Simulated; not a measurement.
KTaO3, response to strain

Start from KTaO3 in the cubic perovskite structure (space group Pm-3m, No. 221).

```yaml
crystal:
  lattice:
    - [3.95200, 0.00000, 0.00000]
    - [0.00000, 3.95200, 0.00000]
    - [0.00000, 0.00000, 3.95200]
  atoms:
    - { symbol: K, position: [0.00000, 0.00000, 0.00000] }
    - { symbol: Ta, position: [0.50000, 0.50000, 0.50000] }
    - { symbol: O, position: [0.50000, 0.00000, 0.50000] }
    - { symbol: O, position: [0.00000, 0.50000, 0.50000] }
    - { symbol: O, position: [0.50000, 0.50000, 0.00000] }
```

Cartesian axes are those of the cell as printed.

The cell is stretched along z with its other strains held at zero. Symmetry (P4/mmm) keeps all atoms at their centrosymmetric sites, so a polar distortion, which tension can favour in this incipient ferroelectric, is excluded.

Method: DFT with LDA, PAW potentials and a 420 eV plane-wave cutoff, no spin-orbit coupling.

Notes on the quantities. energy relative to the base: free energy F.

| uniaxial strain ε_zz (%) | energy relative to the base (meV/atom) |
|---|---|
| 0 | 0.0 |
| 0.6 | ? |
| 1.2 | 2.6 |
| 1.8 | 5.8 |
| 2.4 | 10.0 |

**Question.** Fit ΔE = Aε² + Bε³ (ε in %) to the rows shown and predict the withheld row.

**Answer.** Least squares on the printed values gives A = 1.92 and B = -0.074 meV/atom (largest residual 0.0 meV/atom); this predicts 0.7 meV/atom, and the run gives 0.7 meV/atom, in agreement.

No phonon test of stability was made.
